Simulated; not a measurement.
**Band gap of Si2N2O (Cmc2₁, No. 36) at several levels of theory**

No measured value is used here.

```csv
level (code),value (eV),cell (Å³/atom)
LDA,4.99,11.74
PBEsol,4.94,11.97
HSE06,6.54,11.97
PBE0,[?],11.97
```

Q: Some entries are withheld; supply them.

A: 
- PBE0, value (eV): 7.29

Computed values are for a static lattice.  LDA, PBEsol, HSE06, PBE0: the gap is read on the k mesh or supercell of the run alone and can be too large. Values are at the level's own relaxed cell; HSE06 at the PBEsol cell; PBE0 at the PBEsol cell. K meshes differ between the levels. The program's density-functional and Hartree–Fock values are scalar-relativistic unless marked +SOC, with PAW data made under PBE.
